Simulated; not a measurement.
Time series of an NVE run of composition Si7Ge, cell Si56Ge8, held well above this temperature first, and still well above the Si–Ge liquidus in the run itself [in the run: it was liquid; density 2.70 g/cm³]. The numbers are results of PBE (plane waves, PAW), not measurements. Free energies are counted from the first row's. On the run's last frame a denser k-mesh moved the forces by 0.078 eV/Å rms, the static pressure by 0.03 GPa and the free energy by 1 meV/atom, which is about how far such values are converged.

| t (fs) | F − F0 (eV) | E_kin (eV) | P (GPa) |
|---|---|---|---|
| 0.0 | 0.000 | 17.923 | -0.47 |
| 144.0 | -1.520 | 19.431 | 1.00 |
| 288.0 | 0.598 | 17.321 | -0.30 |
| 432.0 | 0.310 | 17.607 | 0.16 |
| 576.0 | 2.470 | 15.448 | 0.37 |
| 720.0 | 0.697 | 17.215 | 0.79 |
| 864.0 | 0.252 | 17.666 | -0.06 |
| 1008.0 | -0.107 | 18.023 | 0.60 |
| 1152.0 | 0.579 | 17.338 | 0.57 |
| 1296.0 | 0.138 | 17.779 | 0.08 |
| 1440.0 | 0.038 | 17.882 | 0.92 |
| 1584.0 | 1.233 | 16.684 | 0.83 |
| 1728.0 | -0.453 | 18.370 | -0.61 |
| 1872.0 | -1.010 | 18.926 | -0.09 |
| 2016.0 | -1.460 | 19.376 | -0.76 |
| 2160.0 | -0.668 | 18.584 | 0.32 |
| 2304.0 | -0.249 | 18.166 | -0.28 |
| 2448.0 | 0.682 | 17.239 | -0.21 |
| 2592.0 | -0.238 | 18.154 | 0.89 |
| 2736.0 | -0.337 | 18.252 | 0.25 |
| 2880.0 | -0.257 | 18.176 | 0.22 |
| 3024.0 | 0.229 | 17.689 | 0.75 |
| 3168.0 | 0.342 | 17.571 | 0.20 |
| 3312.0 | -0.529 | 18.446 | -0.51 |
| 3456.0 | -2.543 | 20.455 | -1.08 |
| 3600.0 | -1.963 | 19.875 | -1.00 |
| 3744.0 | 0.705 | 17.210 | 1.53 |
| 3888.0 | -0.023 | 17.937 | -0.47 |
| 4032.0 | -0.057 | 17.974 | -0.21 |
| 4176.0 | -0.242 | 18.159 | -0.80 |
| 4320.0 | -1.760 | 19.675 | 0.19 |
| 4464.0 | -2.115 | 20.030 | 0.32 |
| 4608.0 | 0.579 | 17.336 | 2.32 |
| 4752.0 | 0.142 | 17.774 | -0.33 |
| 4896.0 | -0.798 | 18.711 | -1.25 |

Estimate the mean temperature and pressure of the run and judge its energy conservation.

With 3N − 3 = 189 degrees of freedom, T = 2⟨E_kin⟩/((3N − 3)k_B) = 2222 ± 6 K over all steps; mean pressure 0.12 ± 0.12 GPa; F + E_kin drifts by 0.00 meV/atom per ps, negligible against the kinetic energy.
